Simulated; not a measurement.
fcc Pb (0 0 1) on rutile SnO2 (0 0 1) (film strained to the substrate, started from cuts of the bulks and a machine-learned relaxation; slabs Sn10O20 and Pb8)

A periodic stack without vacuum, fcc Pb (0 0 1) on rutile SnO2 (0 0 1) (film strained to the substrate, started from cuts of the bulks and a machine-learned relaxation; slabs Sn10O20 and Pb8): substrate slab Sn10O20, film Pb8, surface cells [[0, 1], [-1, 0]] and [[0, -1], [2, 1]], film strained by -4.2 and -4.2 %, outermost planes OSn/OSn and Pb/Pb as cut, which need not be the usual terminations.

The start was prepared with a machine-learned potential, and the result is one local minimum, with the in-plane cell held and forces under 0.04 eV/Å; the film can end far from its bulk form.

Method: PBE (plane waves to 420 eV, PAW). No spin–orbit coupling; the runs are not spin-polarised. Its k-point mesh 7×7×1, Fermi–Dirac width 0.05 eV.

```
Item                                                                                                                                                                                  Result
--------------------------------------------------------------------------------  ----------------------------------------------------------------------------------------------------------
interface area                                                                                                                                                                       23.3 Å²
period                                                                                                                                                                               28.15 Å
heights between the nearest atoms of the two slabs at the two interfaces                                                                                                     1.86 and 1.87 Å
O–Pb contacts across the interfaces within 1.22 times the sum of covalent radii                                                                                               4, mean 2.28 Å
Pb–Sn contacts across the interfaces within 1.22 times the sum of covalent radii                                                                                              2, mean 3.13 Å
estimate of the barrier                                                           withheld, since the Fermi level falls at or inside a band of the host, which a slab this thin and PBE's far too small gap (0.68 eV for bulk SnO2) can't settle
```

```
CELL_PARAMETERS angstrom
      4.82675    -0.00056     0.08370
     -0.00044     4.82706     0.06376
      1.69511    -0.43363    28.17727
ATOMIC_POSITIONS crystal
  Sn 0.02379 0.03657 0.10973
  Sn 0.54886 0.53636 0.05431
  O  0.33003 0.72943 0.11082
  O  0.85937 0.84366 0.05181
  O  0.24361 0.22602 0.05190
  O  0.71761 0.34315 0.11080
  Sn 0.97166 0.03727 0.22537
  Sn 0.49749 0.53675 0.16874
  O  0.27783 0.73080 0.22588
  O  0.80419 0.84382 0.16772
  O  0.19102 0.23026 0.16778
  O  0.66493 0.34384 0.22588
  Sn 0.91923 0.03834 0.34054
  Sn 0.44511 0.53789 0.28355
  O  0.22555 0.73171 0.34100
  O  0.75199 0.84441 0.28305
  O  0.13877 0.23124 0.28311
  O  0.61236 0.34488 0.34101
  Sn 0.86681 0.03916 0.45536
  Sn 0.39263 0.53871 0.39872
  O  0.17317 0.73264 0.45632
  O  0.69937 0.84528 0.39818
  O  0.08643 0.23226 0.39824
  O  0.55997 0.34616 0.45635
  Sn 0.81478 0.04049 0.56980
  Sn 0.34027 0.54007 0.51435
  O  0.12046 0.73073 0.57216
  O  0.64640 0.84645 0.51323
  O  0.03385 0.23280 0.51333
  O  0.50457 0.34831 0.57229
  Pb 0.19504 0.01856 0.76446
  Pb 0.69550 0.51788 0.76378
  Pb 0.73860 0.02015 0.68086
  Pb 0.26681 0.52531 0.63849
  Pb 0.08978 0.02658 0.98550
  Pb 0.61291 0.52238 0.94326
  Pb 0.65400 0.01992 0.86042
  Pb 0.15410 0.51941 0.85981
```
